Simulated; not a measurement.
Here is the system:

```xyz
2
Lattice="0.0366 2.7043 2.7043 2.7043 0.0366 2.7043 2.7043 2.7043 0.0366" Properties=species:S:1:pos:R:3 pbc="T T T"
Zn     0.0065     0.0065     0.0065
S      1.3548     1.3548     1.3548
```

Method: PBEsol with spin-orbit coupling, rigid bands (plane waves, PAW). Condition of this run: uniaxial stress along [111] of -2 GPa (compression positive) (the target of the relaxation). How the cell was made: cell and atoms relaxed with PBEsol, then loaded as said.

Problem. Predict the electron conductivity mass (n e² τ/σ) at 300 K, with σ averaged over directions.

Solution. 0.177 mₑ.

Problem. What conductivity effective mass do dilute holes have at 300 K, again with σ averaged over directions?

Solution. 0.77 mₑ. This average hides a strong anisotropy under the stress: holes are heavier along [111] than across it.

Problem. And the band gap?

Solution. 1.98 eV at this level; semilocal functionals usually fall short of the measured gap.

Rigid bands, one relaxation time for all states, no polarons.
